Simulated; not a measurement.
**BP: energy against volume**

BP (zinc blende, F-43m, 11.545 Å³/atom at rest, cube axes along x, y and z) under an equal strain ε along all three axes. PBEsol in a plane-wave DFT program (PAW, default set), 420 eV, 13×13×13 Γ-centred mesh, Fermi-Dirac smearing 0.05 eV; ions are relaxed within the symmetry of each cell.

Here V stands for volume and E for E less E0.

```csv
volume (Å³/atom),E less E0 (meV/atom),pressure (GPa)
10.866,23.22,11.50
11.033,12.88,8.36
11.202,5.64,5.40
11.372,1.38,2.62
11.545,0.00,-0.01
11.719,1.36,-2.47
11.894,5.35,-4.79
12.072,11.88,-6.96
12.251,20.82,-9.00
12.615,?,?
```

Fit E of the 9 rows that show it with the third-order Birch-Murnaghan form, a cubic in V^(-2/3). With u = V^(-2/3) - 0.196, the rows have u = 0.007839, 0.005777, 0.003742, 0.001746, -0.000234, -0.002177, -0.004082, -0.005974, -0.007829. Least squares gives E = 0.015 + 162.26·u + 358542·u² - 204089·u³. Residuals (row less fit): -0.001, 0.001, 0.008, -0.010, 0.003, -0.003, 0.009, -0.005, 0.001; standard error 0.008 (degrees of freedom: 5). Its minimum lies at u = -0.000226, so V0 = (0.195774)^(-3/2) = 11.54. There d²E/du² = 717400 and d³E/du³ = -1225000, so B0 = (4/9) × 11.54^(-7/3) × 717400 × 0.160218 = 170 GPa (the last factor turns the table's units into GPa).

Task: Estimate the missing E (V = 12.615); what did the run itself give?

Result: u = -0.011467, so E = 0.015 + 162.26 × (-0.011467) + 358542 × (-0.011467)² - 204089 × (-0.011467)³ = 45.608 meV/atom. The calculation gives 45.56 meV/atom, 0.048 meV/atom below the prediction (0.1 % of the range of E in the table). The row lies outside the fitted rows, so this is an extrapolation. From the scatter of the fitted rows alone, a prediction at this place has a standard error of 0.031 meV/atom, so the miss is 1.5 times that.

Other structures, which can take over under pressure, weren't tried. Rows are the converged runs of the series near zero and its far end; series whose fitted rows scatter by over a few per cent of the range, as at a crossing or softening among them, aren't shown in this form.
